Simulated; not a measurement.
Results of PBE+U (plane waves, PAW) for Ni(OH)₂ (P-3m1, No. 164; cell taken from a computed entry).

Numerical settings: plane-wave cutoff 500 eV, U_eff Ni 6.2 eV, spin-polarised start, scalar-relativistic PAW data made under PBE.

Computed at the level's own relaxed cell.

Estimate the equilibrium volume per atom, equilibrium lattice constant a and lattice parameter c that the calculation returns.


- equilibrium volume per atom = 8.36 Å³/atom
- equilibrium lattice constant a = 3.194 Å
- lattice parameter c = 4.733 Å

Note: the magnetic order was assumed, not searched for or taken from measurement; results with U depend on the projectors and the PAW data; the relaxation could not lower the start's symmetry, so the cell can be a saddle point above a distorted one.

Static lattice: no zero-point or thermal effects.
